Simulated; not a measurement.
A run: GaN with a change (tensor shear ε_xy = −3.59 %); Kohn–Sham DFT with the PBE functional, run with PAW and 420 eV plane waves, no spin-orbit coupling.

Input:

Input:
```yaml
crystal:
  lattice:
    - [3.2183761887, -0.1155397051, 0]
    - [-1.7092484142, 2.8449653909, 0]
    - [0, 0, 5.2432020559]
  atoms:
    - { symbol: Ga, position: [0.6666666667, 0.3333333333, 0.0009634955] }
    - { symbol: Ga, position: [0.3333333333, 0.6666666667, 0.5009634955] }
    - { symbol: N, position: [0.6666666667, 0.3333333333, 0.6242365045] }
    - { symbol: N, position: [0.3333333333, 0.6666666667, 0.1242365045] }
basis: { ecutwfc: 420, ecutrho_ratio: 4, xc_grid: 2, fft_grid_basis: typed }
kpoints: { mp_grid: { grid: [12, 12, 6] } }
hamiltonian:
  xc: pbe
  dispersion: none
  pseudopotentials: { kind: paw }
scf: { occupations: { method: fermi_dirac, width: 0.05 }, convergence: { dr2_threshold: 0.0000000004 } }
relax: { f_tol: 0.005, max_steps: 50 }
output: { forces: true, stress: true }
checkpoint: { write: state.ck, write_every: 1000 }
```

Output (explanatory and most iteration lines left out):

```
Relaxation: its limit of steps is 50 (relax.max_steps)
Pseudopotential: Ga, paw, valence charge 13
Pseudopotential: N, paw, valence charge 5
Crystal: 4 atoms, lattice volume = 46.972 Å³
Basis set: ecut = 420 eV, 929 PW (Γ), exchange–correlation on 48×48×72 points (8 copies of the dense FFT grid, shifted against one another)
Bands: 22, of which v1, the nominal top of the filled ones, is band 18 counted from 1 (17 counted from 0)
Symmetry: 2 space group operations
Space group: P21 (ITA 4), of the structure as read, at distance tolerance 3.6e-5 Å
k-points: 296 of 864 (time reversal used)
Functional: x = pbe(κ = 0.804, μ = 0.2195149727645171), c = pbe(β = 0.06672455060314922)
SCF iter   1: F=—  HF=-8335.728728 eV  |F-HF|=—  |Δ(HF+E_count)|=         —  Δρ=1.06e-3  dr2=2.69e-4  ethr=1.77e-3  ⟨swp⟩=5.1  Hψ=26020  notcnv=0
SCF iter   2: F=—  HF=-8335.729259 eV  |F-HF|=—  |Δ(HF+E_count)|=   5.31e-4  Δρ=5.33e-4  dr2=5.98e-5  ethr=7.48e-7  ⟨swp⟩=2.0  Hψ=14186  notcnv=0
SCF 1 converged in 8 iterations: F = -8335.729411 eV  dr2 = 3.86e-11
relax step   1: F+E_penalty+E_count = -8335.72941143 eV  Δ(F+E_penalty+E_count) = +0.000e0 eV  max|allowed force component| = 6.100e-1 eV/Å  Δτ_max = 0.0000 Å  (8 SCF iters, accepted)
Crystal: 4 atoms, lattice volume = 46.972 Å³
SCF iter   1: F=—  HF=-8335.746088 eV  |F-HF|=—  |Δ(HF+E_count)|=         —  Δρ=2.10e-3  dr2=1.61e-3  ethr=4.25e-6  ⟨swp⟩=1.4  Hψ=21774  notcnv=0
SCF iter   2: F=—  HF=-8335.745791 eV  |F-HF|=—  |Δ(HF+E_count)|=   2.98e-4  Δρ=1.23e-3  dr2=5.77e-4  ethr=4.25e-6  ⟨swp⟩=1.0  Hψ=6512  notcnv=0
SCF 2 converged in 8 iterations: F = -8335.745662 eV  dr2 = 5.26e-11
relax step   2: F+E_penalty+E_count = -8335.74566159 eV  Δ(F+E_penalty+E_count) = -1.625e-2 eV  max|allowed force component| = 3.835e-1 eV/Å  Δτ_max = 0.0198 Å  (8 SCF iters, accepted)
Crystal: 4 atoms, lattice volume = 46.972 Å³
SCF iter   1: F=—  HF=-8335.758790 eV  |F-HF|=—  |Δ(HF+E_count)|=         —  Δρ=3.73e-3  dr2=3.37e-3  ethr=6.45e-5  ⟨swp⟩=3.9  Hψ=20639  notcnv=0
SCF iter   2: F=—  HF=-8335.757982 eV  |F-HF|=—  |Δ(HF+E_count)|=   8.08e-4  Δρ=1.83e-3  dr2=8.73e-4  ethr=9.36e-6  ⟨swp⟩=2.0  Hψ=13218  notcnv=0
SCF 3 converged in 8 iterations: F = -8335.757866 eV  dr2 = 3.16e-10
relax step   3: F+E_penalty+E_count = -8335.75786595 eV  Δ(F+E_penalty+E_count) = -1.220e-2 eV  max|allowed force component| = 2.217e-2 eV/Å  Δτ_max = 0.0176 Å  (8 SCF iters, accepted)
Crystal: 4 atoms, lattice volume = 46.972 Å³
SCF iter   1: F=—  HF=-8335.757934 eV  |F-HF|=—  |Δ(HF+E_count)|=         —  Δρ=6.48e-4  dr2=5.50e-5  ethr=2.24e-6  ⟨swp⟩=2.1  Hψ=17887  notcnv=0
SCF iter   2: F=—  HF=-8335.757938 eV  |F-HF|=—  |Δ(HF+E_count)|=   3.68e-6  Δρ=3.24e-4  dr2=1.42e-5  ethr=1.53e-7  ⟨swp⟩=1.6  Hψ=10418  notcnv=0
SCF 4 converged in 6 iterations: F = -8335.757937 eV  dr2 = 1.63e-10
relax step   4: F+E_penalty+E_count = -8335.75793743 eV  Δ(F+E_penalty+E_count) = -7.148e-5 eV  max|allowed force component| = 1.385e-3 eV/Å  Δτ_max = 0.0032 Å  (6 SCF iters, accepted)
SCF converged after 6 iterations
Free energy (F): -8335.757937 eV
Internal energy: -8335.757937 eV  (E = F + TS)
E sigma→0 (E₀):  -8335.757937 eV
Fermi energy:    10.242444 eV
--- Forces (eV/Å), atoms counted from 1 ---
  atom   1  Ga     0.00089418    -0.00126246    -0.00109228
  atom   2  Ga    -0.00089418     0.00126246    -0.00109228
  atom   3  N     -0.00107356    -0.00138477     0.00109213
  atom   4  N      0.00107356     0.00138477     0.00109213
--- Stress (GPa, compression-positive) ---
       -0.380054       7.539370       0.000000
        7.539370       0.714635      -0.000000
        0.000000      -0.000000      -0.167300
  P = ⅓ Tr σ = 0.0558 GPa (0.558 kbar)
--- Relaxed structure (4 steps of the walk, 4 accepted, 0 SCFs on fresh bases) ---
  atoms:
    - { symbol: Ga, position: [0.663568810097851, 0.3334534197327148, 0.000865372122309351] }
    - { symbol: Ga, position: [0.3364311899021491, 0.6665465802672851, 0.5008653721223093] }
    - { symbol: N, position: [0.6540251994770696, 0.33199967444750267, 0.6243346278776908] }
    - { symbol: N, position: [0.3459748005229305, 0.6680003255524972, 0.12433462787769066] }
```

The cells carry an imposed strain or load. No phonon test of stability was made. The cell was made from GaN in the wurtzite structure (space group P6_3mc, No. 186) by this change: tensor shear ε_xy = −3.59 %.
